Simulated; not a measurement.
The starting structures come from a database of crystals and need not be the phases stable at ambient conditions.

 Where the default PAW files enter, the runs use the earlier of the program's two default sets.

By LDA and PBEsol, the system below comes out a metal.

Here is the system:

```yaml
crystal:
  lattice:
    - [3.87261, 0.00000, 0.00000]
    - [0.00000, 4.91621, 0.00000]
    - [1.93630, 0.00000, 3.35378]
  atoms:
    - { symbol: Si, position: [0.66667, 0.75000, 0.66667] }
    - { symbol: Si, position: [0.33333, 0.25000, 0.33333] }
    - { symbol: Ni, position: [0.33333, 0.75000, 0.33333] }
    - { symbol: Ni, position: [0.66667, 0.25000, 0.66667] }
    - { symbol: Ni, position: [0.00000, 0.50000, 0.00000] }
    - { symbol: Ni, position: [0.00000, 0.00000, 0.00000] }
```

Space group of this cell: P6_3/mmc. The cell is taken as given.

The current runs along the normal of the first two printed vectors, the (100) plane. All runs by the program, plane waves and PAW, without spin-orbit coupling; the base is PBEsol.

| run | mean pressure (GPa) | G/A, both spins (10¹⁵ S/m²) |
|---|---|---|
| base | -0.4 | 1.00 |
| all lengths scaled by 0.98 | 15.4 | 1.02 |
| all lengths scaled by 1.02 | -12.2 | 0.97 |
| lda in place of pbesol | -6.8 | 1.01 |
| lengths across the current scaled by 0.98, ions clamped | 9.5 | 1.01 |
| lengths across the current scaled by 1.02, ions clamped | -8.3 | (withheld) |
| lengths along the current scaled by 0.97, ions clamped | 7.6 | 1.01 |
| lengths along the current scaled by 1.03, ions clamped | -6.8 | 0.97 |

### Question
Complete the blanks.

### Answer

- lengths across the current scaled by 1.02, ions clamped, G/A, both spins (10¹⁵ S/m²): 0.98
